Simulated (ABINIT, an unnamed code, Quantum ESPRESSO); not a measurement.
## One structure in several programs: LuB₂Ru₃ (P6/mmm, 6 atoms in the cell)

Self-consistent single point.

```xyz
6
Lattice="5.4388 0.0000 0.0000 -2.7194 4.7101 0.0000 0.0000 0.0000 3.0106" Properties=species:S:1:pos:R:3 pbc="T T T"
Lu     0.0000     0.0000     0.0000
B      2.7194     1.5700     0.0000
B      0.0000     3.1401     0.0000
Ru     2.7194     0.0000     1.5053
Ru     1.3597     2.3551     1.5053
Ru    -1.3597     2.3551     1.5053
```

All programs got the same cell, k-point mesh and kind of occupations (in the unnamed code's words: kpoints.mp_grid.grid = 6 6 9; scf.occupations.method = gaussian; scf.occupations.width = 0.272 eV); potentials, basis and cutoffs are each program's usual ones.

```tsv
code	model	pressure (GPa)	cutoff
ABINIT	LDA (PW92), PAW (JTH v2.0 LDA PAW)	-8.28	653 eV
unnamed code	LDA (PW92), PAW files made with PBE	-8.67	default
Quantum ESPRESSO	LDA (PZ), PSlibrary PAW (LDA) pseudopotentials	-9.92	60 Ry
```

The spread over the programs that give each value: pressure within 1.64 GPa.

The starting cell comes from a database of computed structures (which also holds hypothetical and non-ambient phases and stackings), without a prior relaxation at this level. On the unnamed code's run: Spin-orbit coupling is off. Spin polarisation is off. In the base run, with a pressure of about -9 GPa the cell is away from its equilibrium volume at this level.

Q: Why do the programs differ, and what cannot be compared?

A: Differences of this kind can come from the potentials, where these differ, and from what each basis and cutoff leave unconverged. The valence holds different numbers of electrons (ABINIT 79, the unnamed code 79, Quantum ESPRESSO 65). The zero of total energies and Fermi levels follows the potentials and each program's conventions, so they are not compared here. The unnamed code's pressure is given at a fixed set of plane waves, as the other plane-wave codes print theirs; with its correction for the finite basis it is -8.58 GPa (the shift shows how far the cutoff is from converged). The same LDA comes in different parametrisations, which differ slightly. In the pressure, Quantum ESPRESSO lies more than 1 GPa from the median of the plane-wave programs.

Left out of this page: GPAW, Elk and FLEUR (not drawn, or without a comparable value).

Keys are those of the unnamed code.
